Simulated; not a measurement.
## How the lattice parameter c of Hg (R-3m, No. 166) moves with the method

No measured value is used here.

### Question
Put these levels in order of the lattice parameter c that they give for Hg (R-3m, No. 166), smallest first: LDA, PBEsol, PBEsol-D3(BJ).

### Answer
LDA (6.380 Å), PBEsol (6.506 Å), PBEsol-D3(BJ) (6.842 Å)

Density-functional levels without +SOC have no spin–orbit coupling. PBEsol, LDA, PBEsol-D3(BJ): the relaxation could not lower the start's symmetry, so the cell can be a saddle point above a distorted one. The program's density-functional and Hartree–Fock values are scalar-relativistic unless marked +SOC, with PAW data made under PBE.
